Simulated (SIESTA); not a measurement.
```yaml
crystal:
  lattice:
    - [7.98350, 0.00000, 0.00000]
    - [-1.99588, 3.45696, 0.00000]
    - [0.00000, 0.00000, 5.03895]
  atoms:
    - { symbol: Ni, position: [0.33333, 0.33333, 0.25000] }
    - { symbol: Ni, position: [0.83333, 0.33333, 0.25000] }
    - { symbol: Ni, position: [0.16667, 0.66667, 0.75000] }
    - { symbol: Ni, position: [0.66667, 0.66667, 0.75000] }
    - { symbol: Ni, position: [0.50000, 0.00000, 0.00000] }
    - { symbol: Ni, position: [0.00000, 0.00000, 0.50000] }
    - { symbol: Ni, position: [0.50000, 0.00000, 0.50000] }
    - { symbol: Ge, position: [0.33333, 0.33333, 0.75000] }
    - { symbol: Ge, position: [0.83333, 0.33333, 0.75000] }
    - { symbol: Ge, position: [0.16667, 0.66667, 0.25000] }
    - { symbol: Ge, position: [0.66667, 0.66667, 0.25000] }
```

Level of theory: LDA PW92, numerical atomic orbitals DZP, PseudoDojo LDA standard norm-conserving potentials (rewritten from UPF to PSML) in SIESTA.

The set-up and first iterations of a SIESTA log for a Ni vacancy in a 2 × 1 × 1 supercell of Ni₂Ge (Ni₇Ge₄, 11 atoms in the cell, not relaxed around the vacancy):

```
reinit: Reading from file input.fdf

reinit: System Name: Ni7Ge4
reinit: System Label: ni2ge

coor:   Atomic-coordinates input format  =     Fractional

siesta: Atomic coordinates (Bohr) and species
siesta:      3.77167   2.17757   2.38056  1        1
siesta:     11.31498   2.17757   2.38056  1        2
siesta:     -0.00001   4.35514   7.14168  1        3
siesta:      7.54330   4.35514   7.14168  1        4
siesta:      7.54331   0.00000   0.00000  1        5
siesta:      0.00000   0.00000   4.76112  1        6
siesta:      7.54331   0.00000   4.76112  1        7
siesta:      3.77167   2.17757   7.14168  2        8
siesta:     11.31498   2.17757   7.14168  2        9
siesta:     -0.00001   4.35514   2.38056  2       10
siesta:      7.54330   4.35514   2.38056  2       11

siesta: System type = bulk

initatomlists: Number of atoms, orbitals, and projectors:     11   205   198

   [... lines left out ...]
diag: Use parallel 2D distribution                  =   F
diag: Parallel block-size                           = 64
diag: Parallel distribution                         =     1 x     1
diag: Used triangular part                          = Lower
diag: Absolute tolerance                            =  0.100E-15
diag: Orthogonalization factor                      =  0.100E-05
diag: Memory factor                                 =  1.0000

superc: Internal auxiliary supercell:     3 x     5 x     5  =      75
superc: Number of atoms, orbitals, and projectors:    825  15375  14850

                        Single-point calculation

superc: Internal auxiliary supercell:     3 x     5 x     5  =      75
superc: Number of atoms, orbitals, and projectors:    825  15375  14850

outcell: Unit cell vectors (Ang):
        7.983498    0.000000    0.000000
       -1.995875    3.456957    0.000000
        0.000000    0.000000    5.038952

outcell: Cell vector modules (Ang)   :    7.983498    3.991750    5.038952
outcell: Cell angles (23,13,12) (deg):     90.0000     90.0000    120.0000
outcell: Cell volume (Ang**3)        :    139.0681
new_DM -- step:     1
Initializing Density Matrix...

Attempting to read DM from file... Failed...
DM filled with atomic data:

InitMesh: MESH = 90 x 48 x 64 = 276480
InitMesh: Mesh cutoff (required, used) =   400.000   445.843 Ry

stepf: Fermi-Dirac step function
        iscf     Eharris(eV)        E_KS(eV)     FreeEng(eV)     dDmax    Ef(eV) dHmax(eV)
   scf:    1   -41483.990979   -41591.405531   -41591.652705  1.807065 -1.818768 24.788138
   scf:    2   -41562.678935   -41621.022838   -41621.189766  0.728720 -4.425098 21.656274
   scf:    3   -41579.590857   -41625.911908   -41626.112192  0.230841 -3.826548 15.379114
   scf:    4   -41623.299517   -41636.099311   -41636.269481  0.196886 -3.993106 11.614708
   scf:    5   -41639.754492   -41639.083960   -41639.259720  0.093475 -3.992436  2.676911
```

### Question
How does the run end?

### Answer
The run ended unconverged after 150 iterations. The energy had settled, but the density matrix kept changing by more than the tolerance of 1e-5 (dDmax). It gives no final result for the task that was set. The log goes on:

```
   [... 141 lines left out ...]
   scf:  147   -41639.564138   -41639.564126   -41639.753624  0.000068 -3.995017  0.004477
   scf:  148   -41639.564103   -41639.564115   -41639.753624  0.000069 -3.994982  0.004412
   scf:  149   -41639.564122   -41639.564119   -41639.753624  0.000062 -3.994980  0.002989
   scf:  150   -41639.564122   -41639.564121   -41639.753624  0.000036 -3.995000  0.002341
SCF_NOT_CONV: SCF did not converge in maximum number of steps (required).
SCF_NOT_CONV: SCF did not converge in maximum number of steps (required).
Geom step, scf iteration, dDmax, dHmax:    0   150      0.000036     0.000172
Geom step, scf iteration, dDmax, dHmax:    0   150      0.000036     0.000172

ABNORMAL_TERMINATION
ABNORMAL_TERMINATION
Stopping Program from Node:    0
Stopping Program from Node:    0
```

The starting cell comes from a database of computed structures (which also holds hypothetical and non-ambient phases and stackings), without a prior relaxation at this level. Its lattice was rescaled by up to half a per cent. Values carry the incompleteness of an atom-centred basis.

The run was DFT, LDA PW92, numerical atomic orbitals DZP, PseudoDojo LDA standard norm-conserving potentials (rewritten from UPF to PSML). Main settings of its input:

```
key                                      value
---------------------  -----------------------
XC.functional                              LDA
XC.authors                                PW92
potentials             PseudoDojo LDA standard
PAO.BasisSize                              DZP
PAO.EnergyShift                        0.01 Ry
MeshCutoff                              400 Ry
kgrid.MonkhorstPack                      3 5 3
OccupationFunction                          FD
ElectronicTemperature                   0.1 eV
MaxSCFIterations                           150
SCF.Mixer.Method                       Broyden
SCF.Mixer.Weight                          0.25
```
